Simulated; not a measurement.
Take AgI (space group P6_3mc, No. 186; a layered polymorph of I–Ag–Ag–I sheets stacked along the Cartesian z axis, not the common wurtzite β-AgI, which has the same space group) as the base.

```xyz
8
Lattice="4.4352 0.0000 0.0000 -2.2176 3.8410 0.0000 0.0000 0.0000 14.6108" Properties=species:S:1:pos:R:3 pbc="T T T"
Ag     0.0000     0.0000     4.6980
Ag     0.0000     0.0000    12.0035
Ag     2.2176     1.2803     6.2638
Ag     0.0000     2.5607    13.5692
I      0.0000     0.0000     0.2686
I      0.0000     0.0000     7.5740
I      2.2176     1.2803     3.3805
I      0.0000     2.5607    10.6859
```

Levels (PAW): PBE-D3(BJ) (420 eV, no SOC); r2SCAN (500 eV, spin-orbit coupling left out); HSE06 (420 eV, scalar-relativistic without spin-orbit coupling); PBE+SOC (420 eV, noncollinear with spin-orbit coupling).

One geometry, relaxed with PBE-D3(BJ), under each level:

The valence-band top lists the three highest levels at Γ (Kramers pairs under SOC), from the VBM.

| level | band gap | lowest conduction level above the VBM at special points | valence-band top at Γ | electron mass | hole mass |
|---|---|---|---|---|---|
| PBE-D3(BJ) | 1.45 eV | Γ 1.45 eV; A 2.15 eV; M 2.61 eV; L 3.05 eV | 0.00, 0.00, -0.21 eV | 0.17 mₑ along c, 0.24 mₑ across (at Γ) | – |
| r2SCAN | 1.90 eV | Γ 1.90 eV; A 2.58 eV; M 3.07 eV; L 3.50 eV | – | – | – |
| HSE06 | 2.48 eV | Γ 2.48 eV; A 3.19 eV; M 3.69 eV | – | – | – |
| PBE+SOC | ___ | ___ | ___ | ___ | ___ |

Give the withheld PBE+SOC results.


- PBE+SOC, band gap: 1.16 eV
- PBE+SOC, lowest conduction level above the VBM at special points: Γ 1.16 eV; A 1.87 eV; M 2.31 eV; L 2.74 eV
- PBE+SOC, valence-band top at Γ: 0.00, -0.20, -0.29 eV
- PBE+SOC, electron mass: 0.17 mₑ along c, 0.23 mₑ across (at Γ)
- PBE+SOC, hole mass: 1.6 mₑ along c, 0.32 mₑ across (at Γ)

Single points use the geometry relaxed with PBE-D3(BJ). With I present, leaving out spin-orbit coupling can change the band edges. Masses are band curvatures over ±0.01 Å⁻¹ around the edge. No phonon test of stability was made.
